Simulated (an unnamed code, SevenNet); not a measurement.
For HgO (P3₂21, No. 154, 6 atoms in the cell; start mp-1077107; a measured phase of this formula has another space group), the machine-learned potential SevenNet-l3i5 (trained on PBE and PBE+U data) gives:

| Quantity | Result |
|---|---|
| equilibrium lattice constant a | 3.738 Å |
| lattice parameter c | 8.941 Å |

**Question.** What does PBEsol in the unnamed code (PAW) give for the same quantities?

**Answer.** 
- lattice constant a: 3.614 Å (shrinks by 3.3 %)
- lattice parameter c: 8.746 Å (shrinks by 2.2 %)

Changes are worked out from the printed values.

Unless a cell is named, each level is at its own relaxed cell (SevenNet-l3i5 18.03, PBEsol 16.49 Å³/atom).

Levels without +SOC leave out spin–orbit coupling, which shifts energies and cells of such heavy elements.

Caveats: the relaxation could not lower the start's symmetry, so the cell can be a saddle point above a distorted one (SevenNet-l3i5, PBEsol). The unnamed code's density-functional and Hartree–Fock values are scalar-relativistic unless marked +SOC, with PAW data made under PBE.

A start named mp-… is a Materials Project structure, which need not be a measured phase.

The unnamed code is a program for electronic structure.
